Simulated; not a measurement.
# N on the 1x1 (101) (indexed on the two-atom tetragonal cell) surface of TiAl (cut with top plane Al + Ti), one in a 2x1 cell, started at the site 'bridge Ti-Ti (span 2.8 Å)'

These are r2SCAN, at the PBE geometry (plane waves to 500 eV, PAW) values and carry that method's errors.

Set-up: 17 atoms, 7.1 Å thick at the start under the adsorbate (thin: gaps and levels are the slab's own); mesh 5x6x1; 0.1 eV smearing; dipole correction on; single point; on the structure that PBE left under its start's symmetry; no spin, no spin-orbit, no U, no dispersion correction. At the end it is bonded to Al + 2 Ti. In PBE it is, or lies within 0.03 eV of, the lowest of the starts that converged; the order may differ at this level.

```json
{
  "adsorption energy against ½ N2(g) at the same level": "-2.26 eV",
  "work_function_of_the_top_face": "5.09 eV",
  "change_of_the_work_function": "0.71 eV",
  "change_of_the_step_from_the_bottom_to_the_top_vacuum_level_against_the_clean_slab": "0.72 eV",
  "height of the binding atom over the mean of the host atoms within 0.3 Å of the top one": "1.015 Å",
  "nearest_host_atoms_of_the_binding_atom": "Ti at 1.86 Å, Ti at 1.86 Å, Al at 1.96 Å",
  "note": "the adsorbate left its starting site by 0.7 Å",
  "cost": "around 90 core-seconds (rough)"
}
```

A negative adsorption energy means that the adsorbate is more stable on the surface than in its reference.
